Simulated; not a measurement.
The parent structure is TiPt₃ in the Cu3Au type structure (space group Pm-3m, No. 221; a = 3.900 Å; relaxed with 0.1 eV smearing).

Structures relaxed with Kohn–Sham DFT with the PBEsol functional, run with PAW and 420 eV plane waves, without spin-orbit coupling.

Base:

Simulated powder pattern, Cu Kα1, λ = 1.54056 Å (kinematic, ideal powder, no thermal factors, no anomalous dispersion; the 8 strongest lines at most, above 2 %, up to 2θ = 90°):

```csv
2θ (°),I/Imax (%),hkl
22.78,17,(100)
32.44,14,(110)
40.01,100,(111)
46.54,49,(200)
52.42,7.9,(210)
67.93,32,(220)
81.86,39,(311)
86.35,12,(222)
```

One thing is altered: an isotropic linear strain of −1.20 %; the atoms relax in the strained cell.

Problem. How do the reflections move or split?

Solution. 
Simulated powder pattern, Cu Kα1, λ = 1.54056 Å (kinematic, ideal powder, no thermal factors, no anomalous dispersion; the 8 strongest lines at most, above 2 %, up to 2θ = 90°):

```csv
2θ (°),I/Imax (%),hkl
23.07,17,(100)
32.85,14,(110)
40.52,100,(111)
47.14,49,(200)
53.11,7.9,(210)
68.87,32,(220)
83.07,39,(311)
87.67,12,(222)
```

The indices refer to the base's conventional cell; one index is shown for lines that coincide.

No phonon test of stability was made. The final runs are not spin-polarised.
